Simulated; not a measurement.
(CdS)4/(CdSe)8 wurtzite (0001) superlattice on CdS, space group P3m1.

```
CELL_PARAMETERS angstrom
      4.19629     0.00000     0.00000
     -2.09815     3.63410     0.00000
      0.00000     0.00000    43.31893
ATOMIC_POSITIONS crystal
  Cd 0.33333 0.66667 0.00178
  S  0.33333 0.66667 0.06081
  Cd 0.66667 0.33333 0.08051
  S  0.66667 0.33333 0.13971
  Cd 0.33333 0.66667 0.15939
  S  0.33333 0.66667 0.21859
  Cd 0.66667 0.33333 0.23827
  S  0.66667 0.33333 0.29748
  Cd 0.33333 0.66667 0.31716
  Se 0.33333 0.66667 0.37892
  Cd 0.66667 0.33333 0.40288
  Se 0.66667 0.33333 0.46445
  Cd 0.33333 0.66667 0.48843
  Se 0.33333 0.66667 0.55000
  Cd 0.66667 0.33333 0.57399
  Se 0.66667 0.33333 0.63556
  Cd 0.33333 0.66667 0.65955
  Se 0.33333 0.66667 0.72112
  Cd 0.66667 0.33333 0.74511
  Se 0.66667 0.33333 0.80668
  Cd 0.33333 0.66667 0.83067
  Se 0.33333 0.66667 0.89223
  Cd 0.66667 0.33333 0.91622
  Se 0.66667 0.33333 0.97777
```

Computed with PBE (plane waves to 420 eV, PAW). No spin–orbit coupling; PBE gaps are too small against experiment. Its k-point mesh 9×9×1, Fermi–Dirac width 0.01 eV.

Task: List the levels next to the gap at Γ of this cell's own (folded) zone, from the top of the valence band (the table ends after a fixed count of bands, which can cut a degenerate set).

Result: 
```
band  E − E_v (eV)
----  ------------
v4          -0.093
v3          -0.093
v2           0.000
v1           0.000
c1           0.438
c2           1.028
c3           1.044
c4           1.785
```
